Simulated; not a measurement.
Band offsets of AlAs less GaAs at a (10-10) junction, both in the wurtzite type (GaAs and AlAs held in this type, which need not be the stable form) on the lattice of GaAs, plain interfaces, from a 4/4 superlattice relaxed at PBE. Every level ran on that geometry; hybrids on coarser meshes.

Methods: PBE (plane waves to 420 eV, PAW); HSE06 (plane waves to 420 eV, PAW); HSE06 with spin-orbit coupling (plane waves to 420 eV, PAW). Geometries and values that name no level are of the first. Values not marked SOC have no spin–orbit coupling; PBE gaps are too small against experiment. Its k-point mesh 8×5×1, Fermi–Dirac width 0.01 eV. HSE06 ran on meshes of its own (5×3×3, 4×3×1, 4×3×3); its edges and gaps are taken over the mesh and over extra points off it, mostly where PBE has its edges.

```tsv
level	valence offset (eV)	conduction offset (eV)	alignment
PBE	-0.42	–	–
HSE06 edges, PBE line-up	[?]	[?]	[?]
HSE06	[?]	[?]	–
HSE06+SOC	[?]	[?]	[?]
```

Task: Some entries are withheld; supply them.

Result: 
- HSE06 edges, PBE line-up, valence offset (eV): -0.46
- HSE06 edges, PBE line-up, conduction offset (eV): +0.85
- HSE06 edges, PBE line-up, alignment: type I
- HSE06, valence offset (eV): -0.47
- HSE06, conduction offset (eV): +0.84
- HSE06+SOC, valence offset (eV): -0.49
- HSE06+SOC, conduction offset (eV): +0.84
- HSE06+SOC, alignment: type I

Against the last row, PBE's valence offset differs by +0.07 eV (PBE less that row).
